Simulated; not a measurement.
Start from Hf in the hcp (Mg type) structure (space group P6_3/mmc, No. 194; a = 3.2040 Å, c = 5.0726 Å; relaxed with 0.1 eV smearing). Axes: x lies along a and z along c of the hexagonal cell.

Computed with PBE (PAW; 420 eV plane waves; no spin-orbit coupling).

Base values:

| Quantity | Result |
|---|---|
| Shortest interatomic distance | 3.139 Å |

It is then changed as follows: tensor shear ε_xz = +0.57 % (engineering shear γ = 0.0114), atoms relaxed at fixed cell.

**Question.** What does the calculation give for the stress, energy relative to the base and shortest interatomic distance after the change?

**Answer.** The stress (xx, yy, zz, yz, xz, xy; compression positive) amounts to (0.0, 0.0, 0.0, 0.0, -0.6, 0.0) GPa; the energy increases by 0.5 meV/atom; the shortest interatomic distance falls by 0.015 Å to 3.124 Å.

The cells carry an imposed strain or load. No phonon test of stability was made. The final runs are not spin-polarised.
